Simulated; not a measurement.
The parent structure is CaHfSe3 in the cubic perovskite structure (space group Pm-3m, No. 221; a = 5.123 Å; a hypothetical phase, not in the database extracts checked).

Computed with Kohn–Sham DFT with the PBEsol functional, run with PAW and 420 eV plane waves, spin-orbit coupling left out.

Base values:

The width of the top valence band is 1.40 eV. The fundamental gap is indirect (R to Γ) and only 0.08 eV. The smallest direct gap comes out as 0.70 eV and the lattice parameter a is 9.681 bohr.

It is then changed as follows: hydrostatic tension (pressure −2 GPa).

### Question
What happens to the width of the top valence band, smallest direct gap, lattice parameter a and mean deformation potential ΔEg/Δln V of the indirect gap?

### Answer
The width of the top valence band drops by 0.038 eV to 1.37 eV; the smallest direct gap goes up by 0.08 eV (0.70 eV → 0.78 eV); the lattice parameter a goes up by 0.1013 bohr to 9.783 bohr; the indirect gap goes up from 0.08 eV to 0.15 eV, and its mean deformation potential ΔEg/Δln V comes out as +2.2 eV.

With Hf present, leaving out spin-orbit coupling can change the band edges. Load acts through the strain it causes; cell and atoms are relaxed under it. Stability against distortions was not tested. Many cubic perovskites are stable only at high temperature; tilts and polar distortions were not tested. A zero or small gap of CaHfSe3 can be the functional's error rather than a property of the material.
